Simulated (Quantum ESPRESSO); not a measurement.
# A short convergence ladder for a (001) slab of VN (cut from a parent of space group no. 225; 8 atoms in the cell)

```
VN
1.0
    2.94206     0.00000     0.00000
   -2.94206     2.94206     0.00000
    0.00000     0.00000    20.24101
N V
4 4
Direct
  0.00000   0.50000   0.44861
  0.00000   0.00000   0.34583
  0.00000   0.50000   0.65417
  0.00000   0.00000   0.55139
  0.00000   0.00000   0.44861
  0.00000   0.50000   0.34583
  0.00000   0.00000   0.65417
  0.00000   0.50000   0.55139
```

Base method: PBEsol, PseudoDojo standard norm-conserving (PBESOL) pseudopotentials (plane waves; Quantum ESPRESSO).

Base settings: ecutwfc = 85 Ry; occupations = smearing; smearing = gaussian; degauss = 0.0073499 Ry; potentials = {N: N.upf, V: V.upf}; K_POINTS = automatic 7 7 1 0 0 0; conv_thr = 1e-10 Ry; mixing_beta = 0.4.

The count of work is k-points × plane waves × bands × iterations; it is no time. 

**The vacuum**

The mesh stays at the base's, so the ladder's end is converged at best in this setting alone.

Only quantities that move along the ladder and can be compared are tabulated.

```tsv
vacuum between outermost atoms (Å)	free energy less the last step's (meV/atom)	largest difference of a force vector from the last step's (eV/Å)	count of work / last
3.0	-40.48	0.840	0.30
5.0	-11.73	0.298	0.33
14.0	0.00	0.001	0.65
25.0	0.00	0.000	1.0
```

Smallest vacuum between outermost atoms (Å) that holds the free energy within 1 meV/atom of the last step, with all finer ones: 14.0; the step before is off by 12 meV/atom.

Smallest vacuum between outermost atoms (Å) that holds the forces within 0.02 eV/Å of the last step, with all finer ones: 14.0; the step before is off by 0.30 eV/Å.

On the base run: the starting cell has typed, rounded lattice constants, without a prior relaxation at this level. The slab is cut from that crystal, and its faces are unrelaxed. Its lattice was rescaled by up to half a per cent. Spin polarisation is off, so a magnetic state, if there is one, cannot be reached. In the base run, forces exceed 1 eV/Å.
